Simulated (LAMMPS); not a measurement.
An MD run on Pd (fcc), a cell 112 Å long along the (110) normal (5600 atoms) with 66 % of it melted and the whole then held at 1460 K and zero normal pressure.

Method: classical MD, pair style eam, the elements' _u3.eam files (universal-3 set of Foiles, Baskes and Daw); code LAMMPS.

| t (ps) | crystalline share |
|---|---|
| 0.000 | 0.335 |
| 3.000 | 0.325 |
| 6.000 | 0.309 |
| 9.000 | 0.309 |
| 12.00 | 0.335 |
| 15.00 | 0.340 |
| 18.00 | 0.341 |
| 21.00 | 0.315 |
| 24.00 | 0.288 |
| 27.00 | 0.300 |
| 30.00 | 0.280 |
| 33.00 | 0.286 |
| 36.00 | 0.278 |
| 39.00 | 0.275 |
| 42.00 | 0.256 |
| 45.00 | 0.264 |
| 48.00 | 0.249 |
| 51.00 | 0.238 |
| 54.00 | 0.236 |
| 57.00 | 0.208 |
| 60.00 | 0.214 |
| 63.00 | 0.204 |
| 66.00 | 0.211 |
| 69.00 | 0.201 |
| 72.00 | 0.213 |
| 75.00 | 0.185 |
| 78.00 | 0.173 |
| 81.00 | 0.156 |
| 84.00 | 0.154 |
| 87.00 | 0.145 |
| 90.00 | 0.136 |
| 93.00 | 0.121 |
| 96.00 | 0.107 |
| 99.00 | 0.079 |

**Question.** Read off the interface speed (growth positive), the direction.

**Answer.** The speed of each of the two interfaces is the slope of the share times half the cell length. interface speed (growth positive): -13 ± 1 m/s; direction: the crystal melts back. This is the potential's behaviour: real palladium is still solid at 1460 K, so the model melts at too low a temperature.
